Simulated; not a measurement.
Take TiC in the rock salt structure (space group Fm-3m, No. 225; a = 4.3331 Å; relaxed with 0.1 eV smearing) as the base. Axes: x, y, z lie along the cube axes.

Level of theory: PBE, spin-orbit coupling left out.

Before the change:

| Property | Value |
|---|---|
| Shortest interatomic distance | 2.167 Å |

The change: the cell is compressed by 1.50 % along z with no lateral relaxation; the atoms relax in the strained cell.

Problem. What does the calculation give for the energy relative to the base after the change?

Solution. The energy goes up by 3.9 meV/atom.

Problem. Predict the new shortest interatomic distance.

Solution. The shortest interatomic distance decreases by 0.0325 Å, from 2.167 Å to 2.134 Å.

Stability against distortions was not tested. The final runs are not spin-polarised.
